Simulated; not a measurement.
Consider GaP in the zinc blende structure (space group F-43m, No. 216; a = 5.506 Å). Axes: x, y, z lie along the cube axes.

Calculations: PBE/PAW, no spin-orbit coupling, earlier PAW set.

Free-standing slabs (2 atom(s) a layer) normal to [110] with 15 Å of vacuum; in-plane cell held at bulk.

One change was made to it. Results:

| quantity | base | after |
|---|---|---|
| shortest interatomic distance | 4.506 bohr | 4.357 bohr |
| band gap | 1.58 eV | 1.90 eV |

Task: What was done to the base?
A) 1 layer
B) 6 layers
C) 2 layers
D) 7 layers
E) 4 layers

Result: C, 2 layers. For comparison, the band gap in the other runs: 7 layers gives 1.04 eV; 4 layers gives 1.30 eV; 1 layer gives zero; 6 layers gives 1.19 eV.

No phonon test of stability was made. The final runs are not spin-polarised. A zero or small gap of GaP can be the functional's error rather than a property of the material.
